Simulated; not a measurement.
Starting geometry of a relaxation of a model of amorphous Si24O48Cu, as a machine-learned potential (CHGNet) left it. It is a model cell: composition and starting density were chosen by hand, and all elements were melted together.

```
CELL_PARAMETERS angstrom
     10.32088     0.00000     0.00000
      0.00000    10.32088     0.00000
      0.00000     0.00000    10.32088
ATOMIC_POSITIONS crystal
  Si 0.63410 0.33710 0.14522
  Si 0.00880 0.45683 0.40868
  Si 0.35614 0.17923 0.27960
  Si 0.47416 0.15417 0.01003
  Si 0.28537 0.01730 0.86729
  Si 0.39131 0.59494 0.59364
  Si 0.88566 0.37659 0.98339
  Si 0.25072 0.46449 0.21078
  Si 0.67212 0.00337 0.85675
  Si 0.87965 0.21087 0.46780
  Si 0.50218 0.57199 0.30350
  Si 0.33155 0.86905 0.60211
  Si 0.80458 0.23978 0.74157
  Si 0.19654 0.36353 0.63535
  Si 0.85195 0.70404 0.50988
  Si 0.58652 0.77970 0.65409
  Si 0.05809 0.20642 0.84528
  Si 0.99918 0.70964 0.78272
  Si 0.13571 0.83400 0.98178
  Si 0.63662 0.09616 0.32904
  Si 0.71087 0.80683 0.26872
  Si 0.11023 0.55137 0.98004
  Si 0.16754 0.10068 0.48194
  Si 0.86330 0.84071 0.00146
  O  0.58046 0.44509 0.24672
  O  0.48432 0.14153 0.37932
  O  0.62688 0.87760 0.77141
  O  0.16015 0.68924 0.03902
  O  0.00588 0.88657 0.05571
  O  0.48761 0.86735 0.55758
  O  0.96418 0.50688 0.02279
  O  0.14153 0.32384 0.77715
  O  0.99506 0.25875 0.98210
  O  0.71091 0.71390 0.58312
  O  0.46680 0.55940 0.45839
  O  0.26766 0.92052 0.99291
  O  0.32009 0.46210 0.64463
  O  0.68667 0.13590 0.76742
  O  0.08588 0.42564 0.54388
  O  0.36047 0.57885 0.22989
  O  0.32416 0.33262 0.26419
  O  0.75975 0.11597 0.42570
  O  0.93819 0.15798 0.75664
  O  0.22303 0.11444 0.33445
  O  0.82528 0.79774 0.38157
  O  0.63569 0.94664 0.28362
  O  0.10134 0.82364 0.82442
  O  0.90149 0.56880 0.44070
  O  0.95713 0.72806 0.63014
  O  0.08384 0.57613 0.82093
  O  0.11826 0.49033 0.29766
  O  0.01037 0.11860 0.49109
  O  0.23990 0.21947 0.56865
  O  0.21147 0.45090 0.05543
  O  0.49886 0.65248 0.69773
  O  0.28577 0.71665 0.58175
  O  0.81014 0.36418 0.84130
  O  0.33893 0.92965 0.74799
  O  0.14273 0.07747 0.84842
  O  0.87718 0.72820 0.88653
  O  0.57595 0.03825 0.97743
  O  0.22447 0.96013 0.52773
  O  0.77424 0.37671 0.09204
  O  0.59730 0.69664 0.28340
  O  0.92692 0.32520 0.36749
  O  0.77440 0.79387 0.12393
  O  0.39650 0.11577 0.14283
  O  0.80672 0.96869 0.92880
  O  0.37354 0.14730 0.88924
  O  0.81462 0.28808 0.59162
  O  0.65913 0.19755 0.21317
  O  0.53342 0.30098 0.02613
  Cu 0.43282 0.17322 0.56509
```

These are PBE, scalar-relativistic without spin-orbit coupling (plane waves to 420 eV, PAW) values and carry that method's errors. Sampling: the zone centre alone; Fermi-Dirac width 0.02 eV; collinear spin, started from a total moment of 1 μB (at the end a net moment of 1.0 μB). The cell may change its shape at fixed volume.

Neighbours within Si-Si 2.60 Å, Si-O 1.90 Å, Si-Cu 2.67 Å, O-O 1.58 Å, O-Cu 2.38 Å, Cu-Cu 2.90 Å count as bonded. Two cations that share two anions don't count as bonded, nor two that share one unless they lie closer than Si-Si 2.38 Å, Si-Cu 2.60 Å, Cu-Cu 2.82 Å.

Task: What does the relaxation do?

Result: The energy falls by 9 meV/atom in 13 steps, and the largest force component goes from 0.65 to 0.014 eV/Å. The run converged. Stress components of up to 0.7 GPa stay. Mean coordination at one set of cut-offs (metal atoms count anions alone where O, N, F or Cl are present): Si 4.00 to 4.00, O 2.04 to 2.02, Cu 2.00 to 1.00.

Task: Which 6 atoms move most, and how (Å, apart from the cell's own change and a common shift)?

Result: 
| atom | dx | dy | dz |
|---|---|---|---|
| Cu73 | 0.92 | 0.77 | 0.02 |
| O34 | -0.08 | -0.22 | -0.05 |
| O26 | 0.10 | 0.18 | -0.01 |
| O42 | 0.14 | -0.02 | -0.15 |
| O69 | -0.14 | 0.05 | 0.14 |
| O61 | -0.10 | -0.04 | -0.17 |
